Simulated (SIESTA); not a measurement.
Worked example: self-consistent single point of CdSe (P6_3mc, 12 atoms in the cell) in SIESTA.

Computed with SIESTA 5.4.2 with VDW BH, numerical atomic orbitals TZP, PseudoDojo PBE standard norm-conserving potentials (rewritten from UPF to PSML).

```
CELL_PARAMETERS angstrom
      4.32052     0.00000     0.00000
     -2.16026     3.74167     0.00000
      0.00000     0.00000    21.20059
ATOMIC_POSITIONS crystal
  Cd 0.00000 0.00000 0.00000
  Cd 0.00000 0.00000 0.50000
  Cd 0.66667 0.33333 0.83325
  Cd 0.33333 0.66667 0.33325
  Cd 0.66667 0.33333 0.16650
  Cd 0.33333 0.66667 0.66650
  Se 0.00000 0.00000 0.87460
  Se 0.00000 0.00000 0.37460
  Se 0.66667 0.33333 0.70785
  Se 0.33333 0.66667 0.20785
  Se 0.66667 0.33333 0.04150
  Se 0.33333 0.66667 0.54150
```

Reference input (self-consistent single point, DFT, GGA PBE, numerical atomic orbitals TZP, PseudoDojo PBE standard norm-conserving potentials (rewritten from UPF to PSML)): XC.functional = GGA; XC.authors = PBE; potentials = PseudoDojo PBE standard; PAO.BasisSize = TZP; PAO.EnergyShift = 0.005 Ry; MeshCutoff = 350 Ry; kgrid.MonkhorstPack = 4 4 1; OccupationFunction = FD; ElectronicTemperature = 1160.45 K; MaxSCFIterations = 150; SCF.Mixer.Method = Pulay; SCF.Mixer.Weight = 0.1. This run's input differs from it in these lines:

```diff
@@ -32,4 +32,4 @@
 
-XC.functional                GGA
-XC.authors                   PBE
+XC.functional                VDW
+XC.authors                   BH
 PAO.BasisSize                TZP
```

Log, with long lists cut:

```
        iscf     Eharris(eV)        E_KS(eV)     FreeEng(eV)     dDmax    Ef(eV) dHmax(eV)
   scf:    1   -48364.904487   -48398.116416   -48398.118716  1.524061 -3.931879  9.644109
   scf:    2   -48407.225534   -48402.878637   -48402.881359  0.106667 -3.986660  7.240734
   scf:    3   -48411.324712   -48408.741068   -48408.749732  0.289113 -4.086191  0.707706
   scf:    4   -48407.953541   -48408.416400   -48408.423488  0.067997 -3.983632  1.959621
   scf:    5   -48408.843545   -48408.752523   -48408.760798  0.101777 -4.242582  0.349651
   scf:    6   -48408.763340   -48408.758233   -48408.766644  0.004254 -4.236772  0.233559
   scf:    7   -48408.759168   -48408.758703   -48408.767111  0.000463 -4.236057  0.222031
   scf:    8   -48408.765676   -48408.762943   -48408.771417  0.007257 -4.223167  0.045163
   scf:    9   -48408.762563   -48408.762942   -48408.771415  0.003630 -4.216660  0.044654
   scf:   10   -48408.763237   -48408.763128   -48408.771593  0.001657 -4.219488  0.004444
   scf:   11   -48408.763125   -48408.763128   -48408.771595  0.000232 -4.219771  0.001184
   scf:   12   -48408.763127   -48408.763127   -48408.771595  0.000044 -4.219699  0.000109
   scf:   13   -48408.763127   -48408.763127   -48408.771595  0.000004 -4.219695  0.000012
SCF Convergence by DM+H criterion
max |DM_out - DM_in|         :     0.0000043327
max |H_out - H_in|      (eV) :     0.0000118328
SCF cycle converged after 13 iterations

Using DM_out to compute the final energy and forces

siesta: E_KS(eV) =           -48408.7631

siesta: E_KS - E_eggbox =    -48408.7631

siesta: Atomic forces (eV/Ang):
     1    0.000010   -0.000004   -0.087043
     2   -0.000010    0.000004   -0.087043
     3   -0.000005    0.000001   -0.060331
     4    0.000005   -0.000001   -0.060331
     5   -0.000029    0.000019   -0.019266
     6    0.000029   -0.000019   -0.019266
     7    0.000010   -0.000004    0.040841
     8   -0.000010    0.000004    0.040841
     9   -0.000039    0.000024    0.058137
    10    0.000039   -0.000024    0.058138
    11   -0.000016    0.000007    0.021921
   [... lines left out ...]
siesta: FreeEng =    -48408.771595
siesta: Cell volume =        342.727872 Ang**3
siesta:           3.20252308          2.30790832  kBar
   [... lines left out ...]
     1     0.129738   19.870262  Cd
     2     0.129738   19.870262  Cd
     3     0.129190   19.870810  Cd
     4     0.129190   19.870810  Cd
     5     0.127448   19.872552  Cd
     6     0.127448   19.872552  Cd
     7    -0.129154   16.129154  Se
     8    -0.129154   16.129154  Se
     9    -0.123474   16.123474  Se
    10    -0.123474   16.123474  Se
    11    -0.133748   16.133748  Se
    12    -0.133748   16.133748  Se
 Total     0.000000
```

The run converged in 13 iterations. Against the reference run the pressure goes from 2.36 to 0.32 GPa, the largest force hardly changes (0.090 to 0.087 eV/Å) and the gap on the mesh goes from 0.721 to 0.643 eV. The full log also holds: “xc_check: WARNING: Pseudopotential generated with GGA PBE functional”.

The starting cell was generated: these elements placed on a structure prototype, without a prior relaxation; it need not be a known phase or ordering of this composition. Its lattice was rescaled by a random factor within 2.5 % of one. Values carry the incompleteness of an atom-centred basis.

Cost on one core of a shared machine: roughly 4 min.
